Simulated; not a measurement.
```
Mo
1.0
    2.75912     0.00000     0.00000
   -1.37956     2.38947     0.00000
    0.00000     0.00000    34.08472
Mo
14
Cartesian
  0.00000   0.00000  -0.01670
  0.00000   1.59298   2.42866
  0.00000   0.00000   4.86925
  0.00000   1.59298   7.30983
  0.00000   0.00000   9.75519
  0.00000   1.59298  12.18406
  0.00000   3.18596  14.59679
  0.00000   0.00000  17.02566
  0.00000   3.18596  19.47102
  0.00000   0.00000  21.91160
  0.00000   3.18596  24.35219
  0.00000   0.00000  26.79754
  0.00000   3.18596  29.22642
  0.00000   1.59298  31.63915
```

Method: PBE (plane waves to 420 eV, PAW). Spin–orbit coupling is left out; the runs are not spin-polarised. Its k-point mesh 27×27×3, Fermi–Dirac width 0.1 eV.

Q: This stack holds a planar fault. Which, and at what energy?

A: 2 × I2 fault in 2H of Mo (in a parent form that need not be the stable one), layers hhhhhcchhhhhcc; about -120 mJ/m² each.
